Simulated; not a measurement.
This concerns the surface energy of the Ru(0001) slab, the mean of its two faces. Reaction: 16 Ru (hcp) → cell A.

A: a slab of Ru (hcp, P6₃/mmc) cut along (0001), 16 atoms, hexagonal cell of 2.72 Å (6.4 Å²), symmetry P-3m1, 32.1 Å thick under 16 Å of vacuum, in-plane vectors held at the crystal's; planes from bottom to top: Ru × 16; all atoms within 0.5 Å of the crystal's sites, so no reconstruction; spin state with PBE: run without spin.

Method: PAW, neutral cells at 0 K with nuclei at rest, on structures from PBE. The program runs with its default PAW set. Other levels take these structures. The lattices are those relaxed with PBE, so at other levels the solids can be strained, which adds to the spread. A dispersion term (D3(BJ), or D4 for r2SCAN) was computed beside these levels and is taken off wherever the name lacks it.

Measured surface energy, not of this face alone: 3.04 J/m² (estimated from liquid surface tension; average face; as tabulated in arXiv:1906.07467). It is no value for one ideal face, so it sets the scale and ranks no level.

Question: What do the levels (PBE, LDA, PBEsol, RPBE, r2SCAN) give beside the measured value?

Answer: 
```csv
Level,computed (J/m²),computed less measured
PBE,2.64,-0.40
LDA,3.20,0.16
PBEsol,3.04,0.00
RPBE,2.40,-0.64
r2SCAN,2.85,-0.19
```

The levels span 0.80 J/m², from RPBE (2.40) to LDA (3.20).
